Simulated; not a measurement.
## NaNbO3, response to strain

Take NaNbO3 in the cubic perovskite structure (space group Pm-3m, No. 221; a = 3.948 Å; a model cell) as the base. Axes: x, y, z lie along the cube axes.

Strains are applied to the cell and any free atomic positions relax; under biaxial strain the out-of-plane vector relaxes too.

All numbers come from r2SCAN, PAW, 500 eV (no spin-orbit coupling).

Notes on the quantities. pressure: mean of the normal stresses, compression positive.

| case | gap character | smallest direct gap | pressure |
|---|---|---|---|
| base | indirect, R → Γ | 2.88 eV | 0.00 GPa |
| biaxial strain −2.18 %, plane normal [001], relaxed out of plane | indirect, A → Γ | 2.94 eV | 8.12 GPa |
| biaxial strain −1.73 %, plane normal [001], relaxed out of plane | indirect, A → Γ | 2.93 eV | 6.28 GPa |
| biaxial strain −1.10 %, plane normal [001], relaxed out of plane | indirect, A → Γ | 2.92 eV | 3.85 GPa |
| isotropic strain −2.76 % | indirect, R → Γ | 3.03 eV | 20.06 GPa |
| isotropic strain −1.06 % | indirect, R → Γ | 2.95 eV | 6.82 GPa |
| uniaxial strain ε_zz = −2.16 % | indirect, A → Γ | 2.92 eV | 4.75 GPa |
| uniaxial strain ε_zz = +1.44 % | indirect, A → Γ | 2.85 eV | -2.69 GPa |
| tensor shear ε_xz = +0.69 % | indirect, T → Γ | 2.85 eV | 0.00 GPa |

Stability against distortions was not tested. Many cubic perovskites are stable only at high temperature; tilts and polar distortions were not tested. Labels are those of the standard path for the cell's own space group.
